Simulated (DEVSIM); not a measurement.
System: Ni/SiO2/p-InP capacitor, at 300 K.

| layer (left to right) | material | thickness (nm) | Na (cm⁻³) |
|---|---|---|---|
| 1 | SiO2 | 22.0 | - |
| 2 | InP | 850 | 5.4e17 |

Metal gate on the left, work function 5.1 eV. Fixed charge at the semiconductor interface 0 cm⁻² (in units of +e); no interface traps.

This is a model device: material constants are rounded textbook-type values typed into the input, and sizes, dopings and lifetimes were drawn at random. Values at 300 K.

```csv
parameter,SiO2,InP
gap (eV),9,1.344
affinity (eV),0.9,4.38
permittivity,3.9,12.5
Nc (cm⁻³),-,5.7e17
Nv (cm⁻³),-,1.1e19
```

DEVSIM, 1D Poisson equation in equilibrium, Boltzmann statistics, complete ionisation; no quantum confinement or tunnelling. Metal contacts follow the ideal Schottky-Mott rule: no Fermi-level pinning, no interface dipoles.

The SiO2 thickness was swept, all else fixed.

```json
[
 {"SiO2 thickness (μm)": "0.0088", "capacitance of the dielectric stack (μF/cm²)": "0.392", "minimum of the low-frequency capacitance (μF/cm²)": "0.137"},
 {"SiO2 thickness (μm)": "0.012", "capacitance of the dielectric stack (μF/cm²)": "0.288", "minimum of the low-frequency capacitance (μF/cm²)": "0.121"},
 {"SiO2 thickness (μm)": "0.015", "capacitance of the dielectric stack (μF/cm²)": "0.230", "minimum of the low-frequency capacitance (μF/cm²)": "[?]"},
 {"SiO2 thickness (μm)": "0.019", "capacitance of the dielectric stack (μF/cm²)": "0.182", "minimum of the low-frequency capacitance (μF/cm²)": "0.0982"},
 {"SiO2 thickness (μm)": "0.022", "capacitance of the dielectric stack (μF/cm²)": "0.157", "minimum of the low-frequency capacitance (μF/cm²)": "0.0898"},
 {"SiO2 thickness (μm)": "0.026", "capacitance of the dielectric stack (μF/cm²)": "0.133", "minimum of the low-frequency capacitance (μF/cm²)": "0.0814"}
]
```

Question: Some entries are withheld; supply them.

Answer: 
- 0.015, minimum of the low-frequency capacitance (μF/cm²): 0.111
